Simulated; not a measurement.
A zone-centre phonon calculation of TlBr (Fm-3m, 2 atoms in the cell) with the program.

Method of the run: LDA (PW92), default PAW files made with PBE (plane waves).

```
CELL_PARAMETERS angstrom
      0.00000     3.34204     3.34204
      3.34204     0.00000     3.34204
      3.34204     3.34204     0.00000
ATOMIC_POSITIONS crystal
  Tl 0.00000 0.00000 0.00000
  Br 0.50000 0.50000 0.50000
```

Reference input (self-consistent single point, DFT, LDA (PW92), plane waves, default PAW files made with PBE): kpoints.mp_grid.grid = 6 6 6; hamiltonian.xc = lda; hamiltonian.pseudopotentials = {kind: paw} (the program's default PAW files); scf.occupations.method = fixed. This run's input differs from it in these lines:

```diff
@@ -19,6 +19,6 @@
     method: fixed
-output:
-  forces: true
-  eigenvalues: true
-  stress: true
+phonons:
+  method: dfpt
+  dielectric: true
+  rigid_motions: translations
```

Output (repeated stretches shortened):

```
SCF iter   1: F=—  HF=-13841.825028 eV  |F-HF|=—  |Δ(HF+E_count)|=         —  Δρ=4.01e-3  dr2=1.15e-2  ethr=1.77e-3  ⟨swp⟩=5.1  Hψ=1956  notcnv=0  defer=33
all-band conjugate gradients solve this SCF's bands
preconditioner: auto → none
SCF iter   2: F=—  HF=-13841.819328 eV  |F-HF|=—  |Δ(HF+E_count)|=   5.70e-3  Δρ=1.51e-3  dr2=1.21e-3  ethr=5.74e-5  ⟨swp⟩=2.0  Hψ=1003  notcnv=0  defer=52
SCF iter   3: F=—  HF=-13841.818988 eV  |F-HF|=—  |Δ(HF+E_count)|=   3.40e-4  Δρ=3.81e-4  dr2=7.05e-5  ethr=6.05e-6  ⟨swp⟩=2.0  Hψ=473  notcnv=0  defer=52
   [... lines left out ...]
SCF iter   5: F=—  HF=-13841.818977 eV  |F-HF|=—  |Δ(HF+E_count)|=   4.14e-6  Δρ=2.14e-5  dr2=1.63e-7  ethr=5.09e-8  ⟨swp⟩=3.0  Hψ=718  notcnv=0  defer=8
SCF iter   6: F=—  HF=-13841.818981 eV  |F-HF|=—  |Δ(HF+E_count)|=   4.69e-6  Δρ=4.24e-6  dr2=1.44e-8  ethr=8.17e-10  ⟨swp⟩=2.2  Hψ=707  notcnv=0  defer=3
SCF iter   7: F=—  HF=-13841.818981 eV  |F-HF|=—  |Δ(HF+E_count)|=   5.12e-9  Δρ=7.84e-7  dr2=1.17e-10  ethr=7.20e-11  ⟨swp⟩=2.7  Hψ=710  notcnv=0  defer=3
SCF iter   8: F=-13841.818981 eV  HF=-13841.818981 eV  |F-HF|=2.91e-11  |Δ(HF+E_count)|=  2.91e-11  Δρ=1.68e-7  dr2=3.87e-11  ethr=1.00e-12  ⟨swp⟩=7.8  Hψ=2660  notcnv=0
SCF 1 converged in 8 iterations: F = -13841.818981 eV  dr2 = 3.87e-11
DFPT response loops at Γ: preconditioner auto → none (the input reference at scf.mixing.eps_inf says where Resta's filter doesn't serve); β = 0.50 …
── the response to a field inside a basis, on 8×8×8 k-points: an SCF that follows is theirs, and a resumed run solves both again ──
Crystal: 2 atoms, lattice volume = 74.656 Å³
Bands: 11, of which v1, the nominal top of the filled ones, is band 10 counted from 1 (9 counted from 0)
k-points: 60 of 512 (irreducible under 12 space group operations)
Initial density: handed on by an earlier stage of this run
Initial wavefunctions: pseudopotential atomic-orbital guess (no wavefunctions were taken with the density)
Eigensolver: Dense (60 Hₖ)
   [... lines left out ...]
Free energy (F): -13841.818981 eV
Fermi energy:    3.299061 eV
   [... lines left out ...]
         97.77      1             1.4492
  optical modes at Γ + LO–TO along q̂ = [0.0000, 1.0000, 0.0000]:
      ω (cm⁻¹)  modes    IR ((D/Å)²/amu)
         37.76      2             2.8984
         97.77      1             1.4492
  optical modes at Γ + LO–TO along q̂ = [0.0000, 0.0000, 1.0000]:
      ω (cm⁻¹)  modes    IR ((D/Å)²/amu)
         37.76      2             2.8984
         97.77      1             1.4492
```

The first self-consistent run converged in 8 iterations; with the second one, on the 8×8×8 mesh, the total is 10.

Summary of the result:
```
Quantity                                                                                                Value
----------------------------------------------------------------------------------------  -------------------
Free energy E − TS (on the zero of these files)                                                -13841.8190 eV
Top of the valence band (on the code's own zero)                                                      3.30 eV
Gap on the k-point mesh                                                                               1.95 eV
Zone-centre frequencies (cm⁻¹; negative means imaginary)                                  0, 0, 0, 38, 38, 38
ε∞, with the field response solved on 8×8×8 k-points (xx, yy, zz)                            5.09, 5.09, 5.09
Born charges at this mesh (mean of the diagonal, e)                                         Tl 1.90, Br -1.90
```

This is the rocksalt form of TlBr; at ambient conditions the compound has the CsCl structure. The cell comes from a database of computed structures, without a prior relaxation at this level: LDA finds it stretched (pressure about -2.3 GPa), and the optical frequencies depend on that volume. Spin-orbit coupling is off. The frequencies listed for the zone centre hold no LO-TO term.

Cost on one core of a shared machine: roughly 30 s.

Keys are those of the program.
